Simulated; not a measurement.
We look at the formation energy of Sb2S3 (Pnma) from the elements. Reaction: 3 S (Fddd) + 2 Sb (R-3m) → Sb2S3 (Pnma). Negative: the products are lower in energy. The value is per atom of the solid.

Sb2S3 (Pnma), 20 atoms in the cell, k-point mesh 9×3×3 on the run's own vectors.
S₃Sb₂ is taken in the orthorhombic space group Pnma (No. 62), Pearson symbol oP20. Cell: a = 11.1564 Å, b = 3.8457 Å, c = 10.9329 Å, α = β = γ = 90.00°. Sb1 on 4c is surrounded by 3 S at 2.572 Å and 3 S at 3.011–3.016 Å. Sb2 on 4c is coordinated by 7 S at 2.503–3.287 Å. S1 on 4c has 3 Sb at 2.572–2.670 Å (trigonal pyramidal). S2 on 4c sees 1 Sb at 2.503 Å and 2 Sb at 2.856 Å and 2 Sb at 3.016 Å (square pyramidal). S3 on 4c is coordinated by 2 Sb at 2.573 Å and 1 Sb at 3.011 Å and 2 Sb at 3.287 Å. (Neighbours: up to the widest gap in distance over summed covalent radii, below 1.35, at either atom.)

S (Fddd), 32 atoms in the cell, k-point mesh 4×4×4 on the run's own vectors. Conventional cell: a = 10.3249 Å, b = 12.6972 Å, c = 24.3792 Å, α = 90.00°, β = 90.00°, γ = 90.00°.

Sb (R-3m), 2 atoms in the cell, k-point mesh 10×10×10 on the run's own vectors. Conventional cell: a = 4.3244 Å, b = 4.3244 Å, c = 11.0501 Å, α = 90.00°, β = 90.00°, γ = 120.00°.

Computed with an electronic-structure code (plane waves, PAW), its PAW set soft_1, cutoff 500 eV. The structures are at rest with PBE+D3(BJ); other levels are single points on them. Neutral cells; Fermi-Dirac smearing of at most 0.05 eV in the solids, energies taken to zero width. The lattices are those relaxed with PBE+D3(BJ), so at other levels the solids can be strained, which adds to the spread. Larger cells are relaxed from a start prepared with the learned potential CHGNet, on a coarser mesh till forces fall under 0.03 eV/Å, which some starts already meet. A dispersion term (D3(BJ), or D4 for r2SCAN) was computed beside these levels and is taken off wherever the name lacks it. Static lattices, no vibrational contributions. The structures are the rest points that the relaxations reached, not proven lowest. Spin-orbit coupling is left out.

What is the computed value (r2SCAN)?

-0.29 eV/atom, for 3 S (Fddd) + 2 Sb (R-3m) → Sb2S3 (Pnma).

List the value at the remaining levels and say how far they part.


```json
[
 {"Functional": "r2SCAN+D4", "value (eV/atom)": "-0.31", "less r2SCAN": "-0.02"}
]
```

The levels shown span 0.02 eV/atom, from r2SCAN+D4 (-0.31) to r2SCAN (-0.29).

The program is a first-principles code.
